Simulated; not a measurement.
ScCl3, pressure series

The reference is ScCl3 (space group R-3, No. 148; layered, stacked along the Cartesian z axis).

```xyz
8
Lattice="3.1752 1.8332 5.9057 -3.1752 1.8332 5.9057 0.0000 -3.6664 5.9057" Properties=species:S:1:pos:R:3 pbc="T T T"
Sc     0.0000     0.0000     5.9076
Sc     0.0000     0.0000    11.8094
Cl     0.9136     1.8356     7.3213
Cl    -0.9136    -1.8356    10.3957
Cl    -2.0465    -0.1265     7.3213
Cl     2.0465     0.1265    10.3957
Cl     1.1328    -1.7090     7.3213
Cl    -1.1328     1.7090    10.3957
```

Cell and atoms are relaxed at each pressure.

Calculations: plane-wave PAW DFT at the PBE-D3(BJ) level (unnamed code 420 eV), no spin-orbit coupling.

Candidates:
(a) pressure 18 GPa
(b) pressure 4.2 GPa
(c) pressure 9 GPa
(d) pressure 30 GPa
(e) pressure 1.8 GPa

For the base:

| Quantity | Result |
|---|---|
| c/a ratio | 2.790 |

Task: Order them by c/a ratio, highest first.

Result: (e) pressure 1.8 GPa (2.715), (d) pressure 30 GPa (2.693), (b) pressure 4.2 GPa (2.687), (a) pressure 18 GPa (2.681), (c) pressure 9 GPa (2.676)

Load acts through the strain it causes; cell and atoms are relaxed under it. No phonon test of stability was made. No other phases were tried under pressure. All final runs are without spin polarisation.
